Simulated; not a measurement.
Troubleshooting the program: a failed run on ZnInGaO₄ (R3m, 7 atoms in the cell). The aim is a self-consistent single point with DFT, PBE, plane waves, PAW files.

This input was run:

Input:
```yaml
crystal:
  lattice:
    - [1.64881800, 0.95194600, 8.69695200]
    - [-1.64881800, 0.95194600, 8.69695200]
    - [0.00000000, -1.90389100, 8.69695200]
  atoms:
    - { symbol: In, position: [0.00000000, 0.00000000, 0.00000000] }
    - { symbol: Ga, position: [0.78290000, 0.78290000, 0.78290000] }
    - { symbol: Zn, position: [0.21710000, 0.21710000, 0.21710000] }
    - { symbol: O, position: [0.87180000, 0.87180000, 0.87180000] }
    - { symbol: O, position: [0.12820000, 0.12820000, 0.12820000] }
    - { symbol: O, position: [0.70720000, 0.70720000, 0.70720000] }
    - { symbol: O, position: [0.29280000, 0.29280000, 0.29280000] }
basis:
  ecutwfc: 420.0 eV
kpoints:
  mp_grid: { grid: [8, 8, 8] }
hamiltonian:
  xc: pbe
  pseudopotentials: { paw: { folder: ./paw }, kind: paw }
scf:
  self_checks: low
output:
  forces: true
  eigenvalues: true
  stress: true
```

Output, abridged:

```
Error: YAML parse error: `scf.occupations.method` is required: fixed only where the cell keeps a band gap throughout the run, explicit beside scf.occupations.values (under evaluate: without them), else a smearing such as fermi_dirac (scf.occupations.width is optional; its entry in the input reference gives the default)
```

**Question.** Read the log: what does the program object to, and what is the fix?

**Answer.** The fault is no occupation method given. This program has no default for the filling of the bands. To fix it, state the occupation method. The program stopped before any SCF iteration.

The sound input it was made from differs as follows (other fixes are possible):
```diff
-  self_checks: low
+  occupations: { method: methfessel_paxton, width: 0.272 eV }
```

With that input, the run converged in 10 iterations: free energy E − TS (on the zero of these files) -14970.5847 eV; Fermi level (on the code's own zero) 9.61 eV; pressure 7.43 GPa; largest force (vector length) 1.985 eV/Å (DFT, PBE, plane waves, PAW files).

On the sound input: the starting cell was generated: these elements placed on a structure prototype, without a prior relaxation; it need not be a known phase or ordering of this composition. Its lattice was rescaled by a random factor within 2.5 % of one. With a pressure of about 7 GPa the cell is away from its equilibrium volume at this level. Forces in this geometry exceed 1 eV/Å. The program's pressure includes its estimate of the finite-basis (Pulay) stress. The run gives no clean gap (levels at the Fermi energy touch, overlap or are partly filled at this smearing), which alone does not show that the compound is a metal.
